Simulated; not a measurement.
# (Ba,Sr)HfS3: BaHf2SrS6

A 20-atom cell of (Ba,Sr)HfS3 started in the GdFeO3-type perovskite structure, site fractions Ba 0.500, Sr 0.500, short-range order -1.00 in the first shell of the mixed sites (0 is random, a negative value favours unlike neighbours), space group Pmn2_1 at the end, an ordered arrangement that its symmetry holds.

Values marked by level come from PBE (plane waves to 420 eV, PAW); PBE with spin-orbit coupling (plane waves to 420 eV, PAW); HSE06 (plane waves to 420 eV, PAW). Geometries and values that name no level are of the first. Values not marked SOC have no spin–orbit coupling; PBE gaps are too small against experiment. Its k-point mesh 3×3×2, Fermi–Dirac width 0.01 eV. HSE06 ran on meshes of its own (2×2×2); its edges and gaps are taken over the mesh and over extra points off it, mostly where PBE has its edges.

```
Item                                                                                                                                                                                                                           Value
--------------------------------------------------  --------------------------------------------------------------------------------------------------------------------------------------------------------------------------------
volume per atom                                                                                                                                                                                                             24.24 Å³
Hf–S bonds                                                                                                                                                                              2.545 Å on average, from 2.523 to 2.571 (24)
Ba–S bonds                                                                                                                                                                              3.326 Å on average, from 3.122 to 3.833 (18)
Ba–Hf bonds                                                                                                                                                                             4.298 Å on average, from 4.008 to 4.657 (16)
S–Sr bonds                                                                                                                                                                              3.166 Å on average, from 3.011 to 3.390 (16)
check of the structure type                         not passed: over a tenth of the atoms count other neighbours than the ideal type within 1.2 times their shortest bond (scaled by covalent radii), so no mixing enthalpy is given
PBE gap over the mesh and listed points off it                                                                                                                                                                               1.44 eV
HSE06 gap (2×2×2 mesh)                                                                                                                                                                                                       2.26 eV
PBE+SOC gap over the mesh and listed points off it                                                                                                                                                                           1.33 eV
```

```
CELL_PARAMETERS angstrom
      0.00000     0.00000     6.89211
      7.11600     0.00000     0.00000
      0.00000     9.88550     0.00000
ATOMIC_POSITIONS crystal
  Ba 0.01358 0.05359 0.25000
  Sr 0.98086 0.92759 0.75000
  Ba 0.51358 0.44641 0.75000
  Sr 0.48086 0.57241 0.25000
  Hf 0.50112 0.00194 0.99896
  Hf 0.00112 0.49806 0.00104
  Hf 0.00112 0.49806 0.49896
  Hf 0.50112 0.00194 0.50104
  S  0.56557 0.98843 0.25000
  S  0.40911 0.01108 0.75000
  S  0.06557 0.51157 0.75000
  S  0.90911 0.48892 0.25000
  S  0.80425 0.19776 0.95536
  S  0.21007 0.78903 0.03650
  S  0.30425 0.30224 0.04464
  S  0.71007 0.71097 0.96350
  S  0.71007 0.71097 0.53650
  S  0.30425 0.30224 0.45536
  S  0.21007 0.78903 0.46350
  S  0.80425 0.19776 0.54464
```
